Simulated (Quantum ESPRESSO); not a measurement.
Quantum ESPRESSO 7.5, DFT, PBE, plane waves, SSSP 1.1.2 efficiency PBE: MoS2 sheet, 1x1, atoms displaced, 3 atoms. Basis and mesh were picked for this test and aren't claimed converged.

```json
{
  "cell": "3.16, 3.16, 13.13 Å; 90, 90, 120°",
  "distance_to_the_nearest_atom": "2.36 to 2.43 Å",
  "task": "scf",
  "k mesh": "10×10×1",
  "ecutwfc": "45 Ry",
  "ecutrho": "360 Ry",
  "occupations": "fixed",
  "conv_thr": "3e-09 Ry",
  "tprnfor": "true",
  "tstress": "false",
  "k-point pools (-nk)": "8",
  "diagonalization": "david (default)",
  "k-points computed": "52",
  "bands": "13",
  "electrons": "26",
  "G-vectors of the density": "88169",
  "FFT grid": "40×40×150"
}
```

One run each.

All on 8 ranks. Base settings, kept where nothing else is said: mixing_mode = plain (default), mixing_beta = 0.7 (default), mixing_ndim = 8 (default). The settings tried:
- mixing_mode = local-TF, mixing_beta = 0.2
- mixing_beta = 0.2
- mixing_ndim = 16
- mixing_mode = local-TF, mixing_beta = 0.4
- mixing_ndim = 4
- mixing_beta = 0.4
- mixing_mode = TF, mixing_beta = 0.2
- mixing_mode = TF, mixing_beta = 0.1
- mixing_beta = 1
- mixing_mode = local-TF
- mixing_mode = local-TF, mixing_beta = 0.1
- the base settings
- mixing_mode = TF
- mixing_ndim = 2
- mixing_mode = TF, mixing_beta = 0.4
- mixing_beta = 0.1
- mixing_mode = TF, mixing_beta = 1

Problem. Name the extremes by SCF iterations: fewest, most, and any that don't converge.

Solution. Fewest SCF iterations, with those close behind: mixing_ndim = 16 (15); mixing_ndim = 4 (16); the base settings (18); mixing_beta = 1 (18). Most among those that reach the base run's result: mixing_mode = TF, mixing_beta = 0.1 (94). All converged.

```tsv
setting	SCF iterations	end
mixing_ndim = 16	15	converged
mixing_ndim = 4	16	converged
the base settings	18	converged
mixing_beta = 1	18	converged
mixing_beta = 0.2	20	converged
mixing_mode = TF, mixing_beta = 1	22	converged
mixing_beta = 0.4	23	converged
mixing_mode = local-TF	23	converged
mixing_mode = local-TF, mixing_beta = 0.4	24	converged
mixing_mode = TF	26	converged
mixing_ndim = 2	28	converged
mixing_mode = local-TF, mixing_beta = 0.1	29	converged
mixing_mode = local-TF, mixing_beta = 0.2	32	converged
mixing_beta = 0.1	37	converged
mixing_mode = TF, mixing_beta = 0.4	40	converged
mixing_mode = TF, mixing_beta = 0.2	54	converged
mixing_mode = TF, mixing_beta = 0.1	94	converged
```
